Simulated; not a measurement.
Data:

End structure of the (110) surface of rock-salt MgO in its 1x1 cell (cut with top plane Mg + O, bottom plane Mg + O), outermost plane spacing 1.50 Å in the ideal cut:

```
CELL_PARAMETERS angstrom
      3.00776     0.00000     0.00000
      0.00000     4.25362     0.00000
      0.00000     0.00000    27.00000
ATOMIC_POSITIONS crystal
  Mg 0.50000 0.50000 0.31008
  O  0.50000 0.00000 0.30686
  Mg 0.00000 0.00000 0.35771
  O  0.00000 0.50000 0.35992
  Mg 0.50000 0.50000 0.41759
  O  0.50000 0.00000 0.41675
  Mg 0.00000 0.00000 0.47149
  O  0.00000 0.50000 0.47201
  Mg 0.50000 0.50000 0.52851
  O  0.50000 0.00000 0.52799
  Mg 0.00000 0.00000 0.58241
  O  0.00000 0.50000 0.58325
  Mg 0.50000 0.50000 0.64229
  O  0.50000 0.00000 0.64008
  Mg 0.00000 0.00000 0.68992
  O  0.00000 0.50000 0.69314
```

Model: 16-atom slab, Mg8O8, 10.5 Å thick at the start, 5x4x1 mesh, Fermi-Dirac 0.025 eV, dipole correction, single point; on the structure that PBE left under its start's symmetry; no spin, no spin-orbit, no U.

**Question.** Predict the electron affinity (the ionisation potential less the bulk band gap) from HSE06, at the PBE geometry.

**Answer.** 0.23 eV

**Question.** What ionisation potential (bulk valence edge below the top vacuum level) does HSE06, at the PBE geometry give?

**Answer.** 6.41 eV

**Question.** Predict the surface energy (mean of both faces) from HSE06, at the PBE geometry.

**Answer.** 2.34 J/m^2
